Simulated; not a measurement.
Cost and result by functional for the adsorption energy of O on the 1x1 (111) surface of fcc Pd, one in a 2x2 cell, started at the site 'bridge Pd-Pd (span 2.8 Å)', in the program (plane waves, PAW). Single points on the PBE structure, on one kind of machine; costs are rough ratios of the slab run's core time (references not counted) to the cheapest single point. r2SCAN's cost holds its higher cutoff (500 against 420 eV). Differences are taken against r2SCAN for comparison alone: no measured value is at hand, so the table doesn't rank accuracy.

Set-up: 17 atoms, 6.8 Å thick at the start under the adsorbate (thin: gaps and levels are the slab's own); mesh 6x6x1; 0.1 eV smearing; dipole correction on; 8 atoms held, the rest relaxed; held to the start's symmetry, so lower structures may exist; no spin, no spin-orbit, no U, no dispersion correction. At the end it is bonded to 3 Pd. In PBE it is, or lies within 0.03 eV of, the lowest of the starts that converged. These notes are the PBE run's. Adsorption energies are against ½ O2(g). A negative adsorption energy means that the adsorbate is more stable on the surface than in its reference.

```json
[
 {"functional": "RPBE", "relative cost": "1", "adsorption energy (eV)": "-1.06", "less r2SCAN (eV)": "0.51"},
 {"functional": "r2SCAN", "relative cost": "3", "adsorption energy (eV)": "-1.58", "less r2SCAN (eV)": "0.00"},
 {"functional": "PBE (the relaxed run's value)", "relative cost": "–", "adsorption energy (eV)": "-1.38", "less r2SCAN (eV)": "0.20"}
]
```

The values span 0.51 eV, while the single points' costs differ by a factor of roughly 3. Differences are of unrounded values.

The program is a quantum-chemistry and plane-wave code.
